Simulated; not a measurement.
A (0001) superlattice of 13 layers of MgO and 5 of ZnO (both in the wurtzite type), in-plane lattice that of GaN; the cell holds Mg13O18Zn5 (MgO held in this type, which need not be the stable form). The layers are 34.3 Å (MgO) and 13.5 Å (ZnO) thick, and the averaged potential energy of an electron has a slope of +1.2 MV/cm × e in MgO.

Level of theory: PBE (plane waves to 420 eV, PAW). Scalar-relativistic, without spin–orbit coupling. Its k-point mesh 9×9×1, Fermi–Dirac width 0.01 eV.

What slope does periodicity ask of ZnO, and what drop builds up across MgO?

The potential must return over a period, so the slope in ZnO is −(+1.2) × 34.3 / 13.5 ≈ -3 MV/cm × e if the steps at the two interfaces cancel; the supercell shows -2.9. The drop across MgO is about 0.4 eV.
